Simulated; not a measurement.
zinc blende HgSe, (110) cell, strained to CuI (held in plane at the lattice of CuI): strain -2.88 and -2.88 % in plane, +2.83 % along the normal after relaxing.

```xyz
4
Lattice="4.2992 0.0000 0.0000 0.0000 6.0800 0.0000 0.0000 0.0000 4.5520" Properties=species:S:1:pos:R:3 pbc="T T T"
Hg     0.0000    -0.0418     0.0000
Se     2.1496     1.5618     0.0000
Hg     2.1496     2.9982     2.2760
Se     0.0000     4.6018     2.2760
```

Levels used, each named beside its values: PBE (plane waves to 420 eV, PAW); HSE06 (plane waves to 420 eV, PAW); HSE06 with spin-orbit coupling (plane waves to 420 eV, PAW). Geometries and values that name no level are of the first. Values not marked SOC have no spin–orbit coupling. Its k-point mesh 7×5×7, Fermi–Dirac width 0.01 eV. HSE06 ran on meshes of its own (5×3×5, 4×3×4); its edges and gaps are taken over the mesh and over extra points off it, mostly where PBE has its edges.

All levels ran on one geometry.

| level | mesh | gap (eV) | valence edge over the mean potential (eV) | conduction edge (eV) |
|---|---|---|---|---|
| PBE | 7×5×7 | under 0.05 | – | – |
| HSE06 | 5×3×5 | under 0.05 | – | – |
| HSE06+SOC | 4×3×4 | under 0.05 | – | – |
